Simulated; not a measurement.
Strongest site found for several adsorbates on rock-salt TiN (111) (N on top).

Host crystal: rock-salt TiN, a metal or without a clear band gap (PBE).

All values below come from PBE (plane waves to 420 eV, PAW).

Counted are starts at which the adsorbate stayed whole and on top. Thin slabs; no dispersion, zero-point or thermal terms; negative values mean binding.

| adsorbate, area an adsorbate | reference | bonded to | E_ads (eV) | shortest bond to the host (Å) |
|---|---|---|---|---|
| Sc, 31 Å² | an atom of hcp Sc | 3 N + 3 Ti | ? | 2.00 |
| Y, 31 Å² | an atom of hcp Y | 3 N + 3 Ti | -3.11 | 2.15 |
| H, 31 Å² | ½ H2(g) | N | -1.06 | 1.03 |
| H, 16 Å² | ½ H2(g) | N | ? | ? |

**Question.** What belongs in the gaps?

**Answer.** 
- Sc, 31 Å², E_ads (eV): -3.20
- H, 16 Å², E_ads (eV): -0.91
- H, 16 Å², shortest bond to the host (Å): 1.02
